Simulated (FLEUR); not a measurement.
Worked example: self-consistent single point of As (R-3m, 2 atoms in the cell) in FLEUR.

Method of the run: PBE, all-electron FLAPW (FLEUR), scalar-relativistic valence with spin-orbit coupling in second variation (FLEUR).

```xyz
2
Lattice="1.8504 1.0683 3.6510 -1.8504 1.0683 3.6510 0.0000 -2.1366 3.6510" Properties=species:S:1:pos:R:3 pbc="T T T"
As     0.0000     0.0000     2.4582
As     0.0000     0.0000     8.4948
```

Reference input (self-consistent single point, DFT, PBE, all-electron FLAPW (FLEUR), scalar-relativistic valence): Kmax = 3.6 1/bohr; GmaxXC = 14.4 1/bohr; xcFunctional = pbe; jspins = 1; l_soc = F; mode = hist; fermiSmearingEnergy = 0.00367493 Htr; mesh (inpgen div1-3) = 9 9 9; inpgen gamma flag = false; Gmax = 14.4 1/bohr; numbands = 0; maxIterBroyd = 25. This run's input differs from it in these lines:

```diff
@@ -15,2 +15,3 @@
 &kpt div1=9 div2=9 div3=9 /
+&soc 0.0 0.0 /
 &end /
@@ -28,5 +29,5 @@
       <magnetism jspins="1"/>
-      <soc l_soc="F" theta="0.0" phi="0.0" spav="F"/>
+      <soc l_soc="T" theta="0.0" phi="0.0" spav="F"/>
       <expertModes spex="0" secvar="F"/>
-      <geometryOptimization l_f="T" forcealpha="1.0" forcemix="BFGS" epsdisp="0.00001" epsforce="0.00001"/>
+      <geometryOptimization l_f="F" forcealpha="1.0" forcemix="BFGS" epsdisp="0.00001" epsforce="0.00001"/>
       <ldaU l_linMix="F" mixParam="0.05" spinf="1.0"/>
```

Output, abridged:

```
 Iteration:     1   Distance:       4.73794778 me/bohr^3
 Iteration:     2   Distance:       4.47557353 me/bohr^3
 Iteration:     3   Distance:       1.31233751 me/bohr^3
 Iteration:     4   Distance:       0.41057861 me/bohr^3
 Iteration:     5   Distance:       0.32198768 me/bohr^3
   [... 4 lines left out ...]
 Iteration:    10   Distance:       0.00090380 me/bohr^3
 Iteration:    11   Distance:       0.00012935 me/bohr^3
 Iteration:    12   Distance:       0.00011970 me/bohr^3
 Iteration:    13   Distance:       0.00000889 me/bohr^3
 Run finished successfully
 Stop message:
   all done

[file out, last iteration]
             iter=     13
[...]
          total density-effective poten   -7.2310527315E+03
          total charge density-energy d   -1.6775838705E+02
 Updated energy parameters for spin:           1
[...]
 fermi energy and band-weighting factors:
   [... 9 lines left out ...]

[...]
FERMIE:
          first approx. to ef    (T=0)  :   0.282581 htr   (energy of the highest occ. eigenvalue)
          number of occ. states  (T=0)  :       3750
          first approx. to seigv (T=0)  : -41.085439 htr
          sum of weights of occ. states :  30.000000
          sum of semicore charge        :   0.000000 e
FERHIS:  Fermi-Energy by histogram:
          bandgap                     :   0.004706 htr
   [... lines left out ...]
          charge neutrality (T=0)     :   0.000000    (zero if the highest occ. eigenvalue is "entirely" occupied)
     EF_NEWTON:  Adjust Fermi-Energy by Newton-Method.
 Direct bandgap for spin            1 :    1.7634636622844035E-002  Htr
 ---->    free energy=                     -4522.1842934618 htr
   [... lines left out ...]
---->    distance of charge densities for spin  1                 it=   13:     0.000009 me/bohr**3
GENERALIZED ANDERSON MIXING: alpha=   0.05000 History-length=12
     ******* it= 13  is completed********
```

The run converged in 13 iterations. 

The starting cell comes from a database of computed structures (which also holds hypothetical and non-ambient phases and stackings), without a prior relaxation at this level. Its lattice was rescaled by a random factor within 2.5 % of one. Values depend on the basis (sphere radii, cutoffs, local orbitals), which need not be converged. The log's line on a gap gives a spacing of levels on this mesh, which the program prints for metals too.

Cost on one core of a shared machine: roughly 2 min.
